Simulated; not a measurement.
AlP under load (space group R3m), PBE with spin-orbit coupling, rigid bands. Condition of this run: biaxial stress in (111) of 1.4 GPa (compression positive) (the target of the relaxation). Band gap 1.52 eV, N_c = 1.76e19 cm⁻³ and N_v = 3.27e19 cm⁻³ at 300 K, conductivity masses of 0.340 mₑ (electrons) and 0.648 mₑ (holes). Take k_BT = 0.02585 eV.

Q: What built-in voltage has an abrupt junction with N_A = 1e16 and N_D = 1e18 cm⁻³, all dopants ionised?

A: V_bi = E_g/e − (k_BT/e) ln(N_c N_v/(N_A N_D)) = 1.52 − 0.02585 × 10.96 = 1.24 V, for the computed gap.

Q: Find the intrinsic carrier density and the intrinsic Fermi level.

A: n_i = √(N_c N_v) exp(−E_g/2k_BT) = 2.40e19 × exp(−29.40) = 4.1e6 cm⁻³. The level lies (k_BT/2) ln(N_v/N_c) = 8 meV from mid-gap (positive towards the conduction band). Each 0.1 eV added to the gap lowers n_i by a factor of 6.9.

Q: A film of it is 3 nm thick. Estimate the confinement energies in an infinite well.

A: ħ²π²/(2m t²) = 0.376 eV·nm²/(m/mₑ × t²) gives 123 meV for electrons and 64.5 meV for holes, so the gap would widen to about 1.71 eV. Finite barriers and nonparabolic bands lower this, and with several valleys or bands the heaviest mass along the normal sets the lowest level, not this average.

Rigid bands with the computed gap; masses take one relaxation time for all states. Geometry: cell and atoms relaxed with PBEsol.
